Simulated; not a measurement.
Start from MgS in the rock salt structure (space group Fm-3m, No. 225; a = 5.230 Å). Axes: x, y, z lie along the cube axes.

Method: PBE (plane waves to 420 eV, PAW, spin-orbit coupling left out).

The change: uniaxial strain ε_zz = +3.00 %, all other strain components held at zero; the atoms relax in the strained cell.

**Question.** Predict the stress tensor and what it implies for the stiffness.

**Answer.** Stress of the strained cell less that of the base (GPa, compression positive):
```
  -1.17    0.00    0.00
   0.00   -1.17    0.00
   0.00    0.00   -3.47
```

Then −Δσ_ii/ε with ε = 0.0300 gives secant stiffness values (nonlinear terms included at this strain): C33 ≈ 116 GPa, C13 ≈ 39 GPa and C23 ≈ 39 GPa.

As a check, the harmonic strain energy −½ V₀ Δσ:ε is 5.8 meV/atom; the computed energy rise is 6.2 meV/atom.

No phonon test of stability was made.

The program is a code for electronic structure.
